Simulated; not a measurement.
# SiS2: biaxial strain +3.28 %, plane normal [001], relaxed out of plane

Base system: SiS2 (space group Ibam, No. 72; a = 5.8031 Å, b = 9.8918 Å, c = 5.5455 Å; made of chains). Axes: x, y, z lie along a, b, c of the conventional cell.

Now apply this change: tensile biaxial strain of 3.28 % in the plane normal to [001], as in epitaxy on a mismatched substrate; the out-of-plane cell vector and the atoms relax.

Calculations: r2SCAN, PAW, 500 eV (spin-orbit coupling left out). k-mesh 8×8×8 (Γ-centred); smearing 0.05 eV (Fermi–Dirac).

* **Space group**: Ibam (No. 72) (base Ibam (No. 72))
* **Shortest interatomic distance**: 4.033 bohr (base 4.033 bohr)
* **Energy relative to the base (free energy F)**: +1.6 meV/atom
* **Pressure (mean of the normal stresses, compression positive)**: -0.18 GPa (base 0.00 GPa)
* **Band gap**: 3.39 eV (base 3.31 eV)
* **Gap character**: indirect, Σ₀–Γ (22 % along) → G₀–X (25 % along) (base indirect, Σ₀–Γ (22 % along) → k = (3/8, 3/8, -3/8) in the run's primitive reciprocal basis)
* **Width of the top valence band**: 0.84 eV (base 0.83 eV)
* **Out-of-plane strain**: -0.03 %
* **Ratio −ε⊥/ε∥**: 0.01
* **Mean in-plane stress (compression positive)**: -0.3 GPa

A biaxial case was relaxed in a doubled cell and then solved in the primitive one. Whether these cells are dynamically stable was not tested. No dispersion term is included, though the crystal is made of layers, chains or molecules, so its spacings can come out too wide.
